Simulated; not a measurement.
```
CELL_PARAMETERS angstrom
      4.02918     0.00000     0.00000
     -2.01459     3.48937     0.00000
      0.00000     0.00000    28.45440
ATOMIC_POSITIONS crystal
  Mg 0.00000 0.00000 0.00093
  S  0.00000 0.00000 0.08760
  Mg 0.33333 0.66667 0.11659
  S  0.33333 0.66667 0.20317
  Mg 0.66667 0.33333 0.23214
  S  0.66667 0.33333 0.31875
  Mg 0.00000 0.00000 0.34759
  S  0.00000 0.00000 0.43438
  Zn 0.33333 0.66667 0.45936
  S  0.33333 0.66667 0.54227
  Zn 0.66667 0.33333 0.56682
  S  0.66667 0.33333 0.64985
  Zn 0.00000 0.00000 0.67445
  S  0.00000 0.00000 0.75747
  Zn 0.33333 0.66667 0.78207
  S  0.33333 0.66667 0.86509
  Zn 0.66667 0.33333 0.88989
  S  0.66667 0.33333 0.97283
```

Values marked by level come from PBE (plane waves to 420 eV, PAW); HSE06 (plane waves to 420 eV, PAW). Geometries and values that name no level are of the first. Spin–orbit coupling is left out; PBE gaps are too small against experiment. Its k-point mesh 9×9×1, Fermi–Dirac width 0.01 eV. HSE06 ran on meshes of its own (6×6×2); its edges and gaps are taken over the mesh and over extra points off it, mostly where PBE has its edges.

Question: This cell holds two materials in layers. Name them, and give its PBE gap and the valence band offset between them.

Answer: A (111) superlattice of 4 double layers of MgS and 5 of ZnS (both in the zinc blende type), in-plane lattice that of MgS; the cell holds Mg4S9Zn5 (MgS held in this type, which need not be the stable form). Offsets are the edge of ZnS less that of MgS.
| Item | Result |
|---|---|
| strain of bulk ZnS held on this lattice, in plane and along the normal | +4.68 %, then -2.56 % |
| PBE gap of the superlattice over the mesh and listed points off it | 1.96 eV |
| slope of the mean potential energy in MgS | +0.3 MV/cm × e |
| slope of the mean potential energy in ZnS | -0.8 MV/cm × e |
| valence offset, ZnS less MgS (PBE) | +0.88 eV |
| valence offset, ZnS less MgS (HSE06 edges on the PBE line-up) | +0.92 eV |
